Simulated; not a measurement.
Base system: AlSb in the zinc blende structure (space group F-43m, No. 216; a = 6.226 Å). Axes: x, y, z lie along the cube axes.

Modification: tensor shear ε_yz = +1.20 % (engineering shear γ = 0.0240); the atoms relax in the strained cell.

Levels (PAW): PBE (420 eV, scalar-relativistic without spin-orbit coupling); r2SCAN (500 eV, no spin-orbit coupling); HSE06 (420 eV, scalar-relativistic without spin-orbit coupling); PBE+SOC (420 eV, with spin-orbit coupling).

At the geometry relaxed with PBE, these levels gave the following band gaps, in shuffled order: (a) 1.65 eV, (b) 0.88 eV, (c) 1.37 eV, (d) 1.05 eV.

Question: Match each gap to its level.

Answer: (a) HSE06; (b) PBE+SOC; (c) r2SCAN; (d) PBE.

Single points use the geometry relaxed with PBE. HSE06 was sampled on its mesh, a few special points and the semilocal edge points, so its gap is an upper bound. Differences between runs with and without spin-orbit coupling are approximate. With Sb present, leaving out spin-orbit coupling can change the band edges. No phonon test of stability was made.
